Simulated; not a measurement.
VPt₂ (space group Immm, No. 71)

VPt2 is modelled in the orthorhombic space group Immm (No. 71), Pearson symbol oI6. Cell: a = 2.7077 Å, b = 3.7835 Å, c = 8.3017 Å, α = β = γ = 90.00°. V on 2a is coordinated by 8 Pt at 2.682 Å and 2 Pt at 2.816 Å and 2 V at 2.708 Å (cuboctahedral). Pt on 4i sees 7 Pt at 2.669–2.758 Å and 4 V at 2.682 Å and 1 V at 2.816 Å (cuboctahedral). (Neighbours: up to the widest gap in distance over summed covalent radii, below 1.35, at either atom.)
(The calculation used a cell of 3 atoms; values per cell refer to that cell.)

The values are results of PBEsol (plane waves to 420 eV, PAW, scalar-relativistic without spin-orbit coupling), not measurements. Settings: 16×16×16 k-points, 0.05 eV Fermi–Dirac smearing.

The volume per atom is 14.17 Å³, the density comes out as 17.22 g/cm³ and the band gap is zero. The total energy is -9218.217 eV/atom (σ→0; compares only within this code and set-up).

Stability against distortions was not tested. Seeded moments were not kept for the base. The final runs are not spin-polarised.

The program is a code for electronic structure.
